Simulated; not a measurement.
## (HgSe)5/(AgI)7 zinc blende (110) superlattice on AgI (AgI held in this type, which need not be the stable form)

A (110) superlattice of 5 layers of HgSe and 7 of AgI (both in the zinc blende type), in-plane lattice that of AgI; the cell holds Hg5Se5Ag7I7 (AgI held in this type, which need not be the stable form).

The numbers are results of PBE (plane waves to 420 eV, PAW), not measurements. No spin–orbit coupling; with elements this heavy it can move edges by tenths of an eV. Its k-point mesh 7×5×1, Fermi–Dirac width 0.01 eV.

```
Item                                                                                                                                                                                   Value
-----------------------------------------------------------------------  -------------------------------------------------------------------------------------------------------------------
period                                                                                                                                                                               26.98 Å
in-plane lattice vector                                                                                                                                                              4.686 Å
strain of bulk HgSe held on this lattice, in plane and along the normal                                                                                                +5.86 %, then -4.57 %
PBE gap of the superlattice over the mesh and listed points off it                                                                                                             under 0.05 eV
band offsets                                                             not given, since the middle of a layer isn't like its bulk (the averaged potential bends, or planes rumple or pair)
```

```xyz
24
Lattice="4.6864 0.0000 0.0000 0.0000 6.6274 0.0000 0.0000 0.0000 26.9844" Properties=species:S:1:pos:R:3 pbc="T T T"
Hg     0.0000     0.2628     0.2832
Se     2.3432     1.6386    -0.0205
Hg     2.3432     3.3721     2.0895
Se     0.0000     4.9233     2.1414
Hg     0.0000     0.0880     4.2459
Se     2.3432     1.6347     4.2459
Hg     2.3432     3.3721     6.4024
Se     0.0000     4.9233     6.3505
Hg     0.0000     0.2628     8.2087
Se     2.3432     1.6386     8.5124
Ag     2.3432     3.2205    10.6262
I      0.0000     4.9300    10.7147
Ag     0.0000    -0.0379    13.0463
I      2.3432     1.6285    13.0523
Ag     2.3432     3.2818    15.3897
I      0.0000     4.9409    15.3981
Ag     0.0000    -0.0273    17.7382
I      2.3432     1.6297    17.7382
Ag     2.3432     3.2818    20.0867
I      0.0000     4.9409    20.0782
Ag     0.0000    -0.0379    22.4300
I      2.3432     1.6285    22.4241
Ag     2.3432     3.2205    24.8501
I      0.0000     4.9300    24.7616
```
